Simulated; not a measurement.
Take Lu in the hcp (Mg type) structure (space group P6_3/mmc, No. 194; a = 3.4451 Å, c = 5.3488 Å) as the base.

Modification: every Lu is replaced by Li; the structure is relaxed again.

Levels (PAW): PBEsol (420 eV, scalar-relativistic without spin-orbit coupling); r2SCAN (500 eV, no SOC).

The geometry is relaxed with PBEsol.

- PBEsol pressure: 0.0 GPa

Task: What does r2SCAN give at this geometry for the pressure?

Result: The pressure goes from zero to 0.5 GPa.

Single points use the geometry relaxed with PBEsol. Their cutoffs differ, which shifts pressures a little. Whether these cells are dynamically stable was not tested. This is not the structure that Li has at room temperature and ambient pressure.
